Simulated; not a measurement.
Take CuI in the zinc blende structure (space group F-43m, No. 216; a = 5.939 Å) as the base.

Method: PBEsol/PAW, spin-orbit coupling left out.

For the base:

- Lattice parameter a: 5.939 Å

The change: every I is replaced by F; the structure is relaxed again.

Tabulated Pauling electronegativity and covalent radius: I 2.66, 1.39 Å; F 3.98, 0.57 Å.

### Question
How does this affect the lattice parameter a?

### Answer
The lattice parameter a falls by 1.178 Å (5.939 Å → 4.761 Å).

Whether these cells are dynamically stable was not tested. No Hubbard U is applied and the magnetic state is the run's own (CuF not spin-polarised); other magnetic orders, which need larger cells, were not tried and can change the gap. All final runs are without spin polarisation.
